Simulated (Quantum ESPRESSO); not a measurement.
A self-consistent single point of Zn13Co (C2/m, 14 atoms in the cell) with Quantum ESPRESSO

Method of the run: PBEsol, PSlibrary ultrasoft (PBE) pseudopotentials (plane waves; Quantum ESPRESSO).

Input:

```fortran
&control
 calculation = 'scf'
 prefix = 'zn13co'
 outdir = './tmp/'
 pseudo_dir = './'
 tprnfor = .true.
 tstress = .true.
/
&system
 ibrav = 0
 nat = 14
 ntyp = 2
 ecutwfc = 50
 ecutrho = 300
 occupations = 'smearing'
 smearing = 'marzari-vanderbilt'
 degauss = 0.0036749
 input_dft = 'pbesol'
/
&electrons
 conv_thr = 1.0d-10
 mixing_beta = 0.7
/
ATOMIC_SPECIES
Zn    65.3800  Zn.pbe-dn-rrkjus_psl.1.0.0.UPF
Co    58.9332  Co.pbe-n-rrkjus_psl.1.0.0.UPF
CELL_PARAMETERS angstrom
   5.394765000    -3.790902000     0.000000000
   5.394765000     3.790902000     0.000000000
  -1.010940000     0.000000000     5.017772000
ATOMIC_POSITIONS angstrom
Zn    0.000000000    0.000000000    0.000000000
Zn    5.674558377    0.000000000    4.685294427
Zn    4.104031623    0.000000000    0.332477573
Zn    2.018271126    0.000000000    1.858933993
Zn    7.760318874    0.000000000    3.158838007
Zn    5.899157329    1.557302542    1.597056472
Zn    3.879432671   -1.557302542    3.420715528
Zn    3.879432671    1.557302542    3.420715528
Zn    5.899157329   -1.557302542    1.597056472
Zn    6.489707008    2.426708006    4.009450717
Zn    3.288882991   -2.426708006    1.008321283
Zn    3.288882991    2.426708006    1.008321283
Zn    6.489707008   -2.426708006    4.009450717
Co   -0.505470000    0.000000000    2.508886000
K_POINTS automatic
3 3 4  1 1 1
```

The program printed (abridged):

```
     file Zn.pbe-dn-rrkjus_psl.1.0.0.UPF: wavefunction(s)  3D renormalized
     file Co.pbe-n-rrkjus_psl.1.0.0.UPF: wavefunction(s)  3D renormalized

     Message from routine setup:
     using ibrav=0 with symmetry is DISCOURAGED, use correct ibrav instead
     G-vector sticks info
     --------------------
     sticks:   dense  smooth     PW     G-vecs:    dense   smooth      PW
     Sum        3495    2317    649               121625    66101    9799

     bravais-lattice index     =            0
     lattice parameter (alat)  =      12.4599  a.u.
     unit-cell volume          =    1385.0090 (a.u.)^3
     number of atoms/cell      =           14
     number of atomic types    =            2
     number of electrons       =       165.00
     number of Kohn-Sham states=          100
     kinetic-energy cutoff     =      50.0000  Ry
     charge density cutoff     =     300.0000  Ry
     scf convergence threshold =      1.0E-10
     mixing beta               =       0.7000
     number of iterations used =            8  plain     mixing
     Exchange-correlation= PBESOL
                           (   1   4  10   8   0   0   0)

     crystal axes: (cart. coord. in units of alat)
               a(1) = (   0.818193  -0.574944   0.000000 )
               a(2) = (   0.818193   0.574944   0.000000 )
               a(3) = (  -0.153323   0.000000   0.761016 )

     reciprocal axes: (cart. coord. in units 2 pi/alat)
               b(1) = (  0.611103 -0.869650  0.123120 )
               b(2) = (  0.611103  0.869650  0.123120 )
               b(3) = ( -0.000000  0.000000  1.314032 )

     ./Zn.pbe-dn-rrkjus_psl.1.0.0.UPF
     Pseudo is Ultrasoft + core correction, Zval = 12.0
     Using radial grid of 1201 points,  6 beta functions with:
     Q(r) pseudized with 0 coefficients

     ./Co.pbe-n-rrkjus_psl.1.0.0.UPF
     Pseudo is Ultrasoft + core correction, Zval =  9.0
   [... lines left out ...]
                       cart. coord. in units 2pi/alat
        k(    1) = (   0.2037010   0.0000000   0.2052941), wk =   0.1111111
        k(    2) = (   0.2037010   0.0000000   0.5338021), wk =   0.1111111
        k(    3) = (   0.2037010   0.0000000  -0.4517221), wk =   0.1111111
        k(    4) = (   0.2037010   0.0000000  -0.1232140), wk =   0.1111111
        k(    5) = (  -0.2037010  -0.5797665   0.1232140), wk =   0.2222222
        k(    6) = (  -0.2037010  -0.5797665   0.4517221), wk =   0.2222222
        k(    7) = (  -0.2037010  -0.5797665  -0.5338021), wk =   0.2222222
        k(    8) = (  -0.2037010  -0.5797665  -0.2052941), wk =   0.2222222
        k(    9) = (  -0.0000000  -0.2898833   0.1642540), wk =   0.2222222
        k(   10) = (  -0.0000000  -0.2898833   0.4927621), wk =   0.2222222
        k(   11) = (  -0.6111030   0.0000000   0.0411340), wk =   0.1111111
        k(   12) = (  -0.6111030   0.0000000   0.3696420), wk =   0.1111111

     Dense  grid:   121625 G-vectors     FFT dimensions: (  72,  72,  54)

     Smooth grid:    66101 G-vectors     FFT dimensions: (  60,  60,  45)

     Initial potential from superposition of free atoms

     starting charge     164.9534, renormalised to     165.0000
     Self-consistent Calculation

     iteration #  1     ecut=    50.00 Ry     beta= 0.70
     Davidson diagonalization with overlap
     ethr =  1.00E-02,  avg # of iterations =  3.0

     total energy              =   -1996.03737772 Ry
     estimated scf accuracy    <       2.53274136 Ry

     iteration #  2     ecut=    50.00 Ry     beta= 0.70
     Davidson diagonalization with overlap
     ethr =  1.53E-03,  avg # of iterations =  8.7
     Minimization algorithm failed to find Fermi energy: reverting to bisection
     Possible cause: smearing is larger than the electronic band-gap.

     total energy              =   -1996.54930514 Ry
     estimated scf accuracy    <      59.46701942 Ry

     iteration #  3     ecut=    50.00 Ry     beta= 0.70
     Davidson diagonalization with overlap
     ethr =  1.53E-03,  avg # of iterations =  5.9

     total energy              =   -1998.05202101 Ry
     estimated scf accuracy    <       4.57583208 Ry

   [... 12 blocks of this kind left out ...]

     iteration # 16     ecut=    50.00 Ry     beta= 0.70
     Davidson diagonalization with overlap
     ethr =  6.29E-13,  avg # of iterations =  2.7

     total energy              =   -1998.07180592 Ry
     estimated scf accuracy    <          1.5E-10 Ry

     iteration # 17     ecut=    50.00 Ry     beta= 0.70
     Davidson diagonalization with overlap
     ethr =  1.00E-13,  avg # of iterations =  2.3
     End of self-consistent calculation

          k = 0.2037 0.0000 0.2053 (  8255 PWs)   bands (ev):

     1.0737   2.9704   3.0367   3.0550   3.0709   3.1296   3.1652   3.1841
     3.1859   3.2106   3.2557   3.2933   3.3048   3.3440   3.3906   3.4321
     3.4354   3.4489   3.4688   3.4971   3.5141   3.5658   3.5730   3.5902
     3.6253   3.6349   3.6438   3.6566   3.6890   3.6976   3.7135   3.7676
     3.7901   3.8029   3.8187   3.8230   3.8244   3.8846   3.9008   3.9347
     3.9391   3.9904   4.0002   4.0182   4.0517   4.0681   4.0809   4.1065
     4.1247   4.1386   4.1390   4.1641   4.2282   4.2426   4.2431   4.2662
     4.3014   4.3193   4.3195   4.3333   4.3538   4.3645   4.3977   4.4141
     4.4404   4.4478   4.9554   4.9946   5.2769   5.9448   6.7688   6.9858
     9.0391   9.1372   9.1901   9.2851   9.4795   9.5118  10.0771  10.4491
    10.5478  10.5889  10.6940  11.4286  12.0416  12.0769  12.2986  12.4449
    12.7903  13.6651  13.9656  14.5227  15.7465  16.3127  16.5028  16.6600
    16.8990  17.2138  18.2437  18.7533

          k = 0.2037 0.0000 0.5338 (  8251 PWs)   bands (ev):

     1.8644   2.7297   2.9744   3.0299   3.0698   3.0775   3.1181   3.1659
     3.1684   3.2110   3.2503   3.2755   3.2986   3.3184   3.3349   3.4256
     3.4339   3.4548   3.4770   3.4984   3.5124   3.5328   3.5504   3.5879
     3.6046   3.6144   3.6326   3.6910   3.6937   3.7347   3.7753   3.7808
     3.8024   3.8199   3.8241   3.8606   3.9038   3.9318   3.9517   3.9763
     3.9817   3.9878   4.0251   4.0368   4.0449   4.0653   4.0987   4.1266
     4.1434   4.1714   4.1882   4.1978   4.2270   4.2379   4.2417   4.2568
     4.2607   4.2786   4.2981   4.3231   4.3397   4.3506   4.3987   4.4028
     4.4065   4.4424   4.4503   5.3893   5.4426   5.5461   7.2112   7.5325
     7.8047   7.8424   8.0052   8.3928   8.7682   9.1637   9.7587   9.8721
    10.2549  10.4276  10.8656  11.6568  13.1854  13.9179  13.9494  13.9961
    14.4304  14.4452  14.6320  15.2967  15.4098  15.8702  16.3161  16.8226
    17.3067  18.1148  18.5540  19.1542

   [... 10 blocks of this kind left out ...]

     the Fermi energy is    11.2539 ev

   [... lines left out ...]
!    total energy              =   -1998.07180592 Ry
   [... lines left out ...]
     atom    2 type  1   force =     0.00113187    0.00000000    0.00185949
     atom    3 type  1   force =    -0.00113187    0.00000000   -0.00185949
     atom    4 type  1   force =    -0.00183041    0.00000000    0.00215990
     atom    5 type  1   force =     0.00183041    0.00000000   -0.00215990
     atom    6 type  1   force =    -0.00037817    0.00214204    0.00029143
     atom    7 type  1   force =     0.00037817   -0.00214204   -0.00029143
     atom    8 type  1   force =     0.00037817    0.00214204   -0.00029143
     atom    9 type  1   force =    -0.00037817   -0.00214204    0.00029143
     atom   10 type  1   force =    -0.00040904    0.00107132   -0.00113140
     atom   11 type  1   force =     0.00040904   -0.00107132    0.00113140
     atom   12 type  1   force =     0.00040904    0.00107132    0.00113140
     atom   13 type  1   force =    -0.00040904   -0.00107132   -0.00113140
     atom   14 type  2   force =     0.00000000    0.00000000    0.00000000

     Total force =     0.007427     Total SCF correction =     0.000020

          total   stress  (Ry/bohr**3)                   (kbar)     P=      -90.39
  -0.00064410   0.00000000   0.00005542          -94.75        0.00        8.15
   0.00000000  -0.00063662  -0.00000000            0.00      -93.65       -0.00
   0.00005542   0.00000000  -0.00056266            8.15        0.00      -82.77

   JOB DONE.
```

The run converged in 17 iterations.

The starting cell comes from a database of computed structures (which also holds hypothetical and non-ambient phases and stackings), without a prior relaxation at this level. Its lattice was rescaled by a random factor within 2.5 % of one. Spin polarisation is off. With a pressure of about -9 GPa the cell is away from its equilibrium volume at this level.

Cost on one core of a shared machine: roughly 6 min.
